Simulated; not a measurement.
Element substitutions in CaSnF6

Consider CaSnF$_{6}$ (space group R-3, No. 148; a cell from a computed database, its experimental status unchecked).

CaSnF$_{6}$ is modelled in the trigonal space group R-3, hexagonal axes (No. 148), Pearson symbol hR8. Lattice parameters: a = b = 6.007 Å, c = 14.775 Å, α = β = 90.00°, γ = 120.00°. Ca on 3a sees 6 F at 2.270 Å (octahedral). Sn on 3b has 6 F at 1.995 Å (octahedral). F on 18f is surrounded by 1 Sn at 1.995 Å and 1 Ca at 2.270 Å. (Neighbours: up to the widest gap in distance over summed covalent radii, below 1.35, at either atom; cation-cation and far metal-metal contacts left out.)
(The calculation used a cell of 8 atoms; values per cell refer to that cell.)

Each row replaces one element on all its sites; cell and atoms are relaxed.

Levels (PAW): PBE (420 eV, no spin-orbit coupling); PBEsol (420 eV, no spin-orbit coupling).

The base cell above is that of PBE; each level relaxes its own structures.

```csv
case,"lattice parameter a, PBE","lattice parameter a, PBEsol"
F → Cl,6.587 Å,6.382 Å
F → Br,6.970 Å,6.740 Å
F → I,7.553 Å,7.266 Å
```

PBE lies above PBEsol in every row, by 0.205 Å to 0.287 Å. They put the cases in the same order.

With I present, leaving out spin-orbit coupling can change the band edges. Stability against distortions was not tested. As relaxed here, CaSnCl6, CaSnBr6 and CaSnI6 are hypothetical phases, not in the database extracts checked.
